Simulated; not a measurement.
Start from Mg₂Sn (space group Fm-3m, No. 225; a = 6.818 Å; relaxed with 0.1 eV smearing). Axes: x, y, z lie along the cube axes.

The values are results of PBE, no spin-orbit coupling, earlier PAW set, not measurements.

A first run, uniaxial strain ε_xx = +1.58 %, gives secant values C11 ≈ 67 GPa and C12 ≈ 24 GPa from its stress. A second run applies biaxial strain −1.38 %, plane normal [001], relaxed out of plane.

### Question
What does linear elasticity predict for −ε⊥/ε∥ in the second run, and what does the run give?

### Answer
Linear elasticity: 2 C12/C11 = 0.72. The run gives 0.73; any difference comes from nonlinear terms at these strains and numerical noise.

No phonon test of stability was made.
